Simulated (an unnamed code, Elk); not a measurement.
An Elk input for a self-consistent single point of Cl (P1, 4 atoms in the cell) (DFT, PBE, all-electron FP-LAPW, Elk's shipped species files, default APW+lo basis):

```
tasks
  0

xctype
  20

rgkmax
  7.0

rmtscf
  0.81

stype
  3

swidth
  0.000367493

scale
  7.258122919

avec
    0.5832067831   -0.8123237336    0.0000000000
    0.5832067831    0.8123237336    0.0000000000
    0.0000000000    0.0000000000    2.1505750126

sppath
  'species/'

atoms
  1   : nspecies
  'Cl.in'   : spfname
  4   : natoms; atposl, bfcmt below
  0.8825970000  0.8836020000  0.8913590000    0.0 0.0 0.0
  0.6192660000  0.6214680000  0.4017870000    0.0 0.0 0.0
  0.3748850000  0.3786860000  0.6078150000    0.0 0.0 0.0
  0.1232530000  0.1162440000  0.0990400000    0.0 0.0 0.0

ngridk
  5 5 2
```

Problem. Write the same calculation as an input for the unnamed code.

Solution. This is the input that was run; spellings and numerical settings could be chosen otherwise.

Unnamed-code input:
```yaml
# Cl
crystal:
  lattice:
    - [2.240000, -3.120000, 0.000000]
    - [2.240000, 3.120000, 0.000000]
    - [0.000000, 0.000000, 8.260000]
  atoms:
    - { symbol: Cl, position: [0.882597, 0.883602, 0.891359] }
    - { symbol: Cl, position: [0.619266, 0.621468, 0.401787] }
    - { symbol: Cl, position: [0.374885, 0.378686, 0.607815] }
    - { symbol: Cl, position: [0.123253, 0.116244, 0.099040] }
kpoints:
  mp_grid: { grid: [5, 5, 2] }
hamiltonian:
  xc: pbe
  pseudopotentials: { kind: paw }
scf:
  occupations: { method: fermi_dirac, width: 0.01 }
output:
  forces: true
  eigenvalues: true
  stress: true
```

Basis, cutoffs, solver keys and any potentials are the target program's own. This input uses DFT, PBE, plane waves, default PAW files.

The starting cell has typed, rounded lattice constants, without a prior relaxation at this level. Its atoms were displaced at random from the sites of space group no. 64.
